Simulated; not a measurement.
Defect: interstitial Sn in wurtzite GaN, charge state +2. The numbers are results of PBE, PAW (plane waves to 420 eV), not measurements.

72-site cell at the relaxed PBE lattice, a 2×2×2 k-point mesh shifted by half a step along c, smearing 0.01 eV, spin-restricted, no finite-size correction. No zero-point or tunnelling terms. The charge state is imposed; whether it is stable for some Fermi level was not computed. Sites that were not tried may lie lower. The start lies 0.62 eV above the lowest site run (PBE).

The step: Sn moves alone to another site; the atom moves 2.04 Å along (0.00, 0.63, 0.00) of the unit cell; the moving atom starts with neighbours Ga at 2.49, 2 Ga at 2.62; N at 2.04, 2 N at 2.39, 2 N at 2.64 Å and ends with Ga at 2.49, 2 Ga at 2.62; N at 2.04, 2 N at 2.39, 2 N at 2.64 Å.

### Question
Estimate the migration barrier of this step that PBE, PAW returns for this input.

### Answer
0.40 eV, the same both ways. At the saddle the moving atom has neighbours Ga at 2.37; N at 1.98 Å. The saddle point's order was not checked, and it lies on a symmetry element of the cell, where a band can be held.
